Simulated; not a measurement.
# Converging the k-point mesh: Sn (R-3m, 2 atoms in the cell)

```yaml
crystal:
  lattice:
    - [0.00000, 3.25423, 3.25423]
    - [3.25423, 0.00000, 3.25423]
    - [3.25423, 3.25423, 0.00000]
  atoms:
    - { symbol: Sn, position: [0.00443, 0.00443, 0.00443] }
    - { symbol: Sn, position: [0.25000, 0.25000, 0.25000] }
```

Level of theory: PBE (plane waves, PAW).

Base settings: basis.ecutwfc = 420 eV; kpoints.mp_grid.grid = 7 7 7; hamiltonian.xc = pbe; hamiltonian.pseudopotentials = {kind: paw} (the program's default PAW files); scf.occupations.method = fermi_dirac; scf.occupations.width = 0.02 eV.

The second cell is the first with its lattice scaled by 0.98.

Only quantities that move along the ladder and can be compared are tabulated.

The count of work is k-points × plane waves × bands × iterations; it is no time. Core times come from one kind of shared machine, to one figure; runs under 30 s give none.

The starting cell has typed, rounded lattice constants, without a prior relaxation at this level. Its lattice was rescaled by up to half a per cent. One atom was moved a little off its site on purpose. The program's pressure includes its estimate of the finite-basis (Pulay) stress.

| kpoints.mp_grid.grid | free energy less the last step's (meV/atom) | energy of the compressed cell less the first (meV/atom) | pressure (GPa) | largest difference of a force vector from the last step's (eV/Å) | count of work / last | core time / last (rough) |
|---|---|---|---|---|---|---|
| 2 2 2 | 1072.94 | 168.01 | 11.38 | 0.591 | 0.0023 | – |
| 4 4 4 | 95.74 | 64.42 | 3.43 | 0.083 | 0.0049 | – |
| 6 6 6 | 17.28 | 57.25 | 2.90 | 0.017 | 0.012 | – |
| 7 7 7 | 8.61 | 56.59 | 2.85 | 0.008 | 0.017 | – |
| 9 9 9 | 2.50 | 56.36 | 2.86 | 0.014 | 0.032 | – |
| 11 11 11 | 0.70 | 56.48 | 2.86 | 0.015 | 0.065 | – |
| 13 13 13 | 0.10 | 56.53 | 2.86 | 0.015 | 0.10 | – |
| 15 15 15 | -0.08 | 56.50 | 2.86 | 0.009 | 0.13 | – |
| 17 17 17 | -0.12 | 56.45 | 2.85 | 0.006 | 0.19 | – |
| 19 19 19 | -0.10 | 56.41 | 2.85 | 0.004 | 0.30 | 0.4 |
| 23 23 23 | -0.05 | 56.34 | 2.84 | 0.000 | 0.51 | 0.7 |
| 26 26 26 | -0.02 | 56.32 | 2.84 | 0.000 | 0.73 | 1 |
| 29 29 29 | 0.00 | 56.31 | 2.84 | 0.000 | 1.0 | 1 |

Coarsest kpoints.mp_grid.grid that holds the free energy within 0.5 meV/atom of the last step, with all finer ones: 13 13 13, at 0.10 of the last step's count of work; the step before is off by 0.70 meV/atom.

Coarsest kpoints.mp_grid.grid that holds the forces within 0.02 eV/Å of the last step, with all finer ones: 6 6 6, at 0.012 of the last step's count of work; the step before is off by 0.083 eV/Å.

Coarsest kpoints.mp_grid.grid that holds the pressure within 0.1 GPa of the last step, with all finer ones: 6 6 6, at 0.012 of the last step's count of work; the step before is off by 0.60 GPa.

The energy difference between the two cells stays within 1 meV/atom of the last step's from 6 6 6 on, the total only from 11 11 11 on: much of the error is common to both cells and cancels.

Keys are those of the program.
